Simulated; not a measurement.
This input is the reference run, InP in the zinc blende structure (space group F-43m, No. 216), computed with plane-wave PAW DFT at the PBE level (420 eV), without spin-orbit coupling, earlier PAW set:

Input:
```yaml
crystal:
  lattice:
    - [0, 2.9798997973, 2.9798997973]
    - [2.9798997973, 0, 2.9798997973]
    - [2.9798997973, 2.9798997973, 0]
  atoms:
    - { symbol: P, position: [0.75, 0.75, 0.75] }
    - { symbol: In, position: [0, 0, 0] }
basis: { ecutwfc: 420, ecutrho_ratio: 4, xc_grid: 2, fft_grid_basis: typed }
kpoints: { mp_grid: { grid: [10, 10, 10] } }
hamiltonian:
  xc: pbe
  dispersion: none
  pseudopotentials: { paw: { folder: ./paw }, kind: paw }
scf: { occupations: { method: fermi_dirac, width: 0.05 }, convergence: { dr2_threshold: 0.0000000002 } }
output: { forces: true, stress: true }
checkpoint: { write: state.ck, write_every: 1000 }
```

### Question
Write the input for this change: uniaxial stress, 3 GPa tension along x, with the cell and atoms free to relax against it.

### Answer
Input:
```yaml
crystal:
  lattice:
    - [0, 2.9798997973, 2.9798997973]
    - [2.9798997973, 0, 2.9798997973]
    - [2.9798997973, 2.9798997973, 0]
  atoms:
    - { symbol: P, position: [0.75, 0.75, 0.75] }
    - { symbol: In, position: [0, 0, 0] }
basis: { ecutwfc: 420, ecutrho_ratio: 4, xc_grid: 2, fft_grid_basis: typed }
kpoints: { mp_grid: { grid: [10, 10, 10] } }
hamiltonian:
  xc: pbe
  dispersion: none
  pseudopotentials: { paw: { folder: ./paw }, kind: paw }
scf: { occupations: { method: fermi_dirac, width: 0.05 } }
relax: { f_tol: 0.005, max_steps: 50, cell: { stress_tol: 0.01, sigma_target: [-3, 0, 0, 0, 0, 0] } }
output: { forces: true, stress: true }
checkpoint: { write: state.ck, write_every: 1000 }
```
This is the input that was run.

Load acts through the strain it causes; cell and atoms are relaxed under it. sigma_target is in GPa, compression positive, in the order xx, yy, zz, yz, xz, xy. Beyond what the load breaks, stability against distortions was not tested.
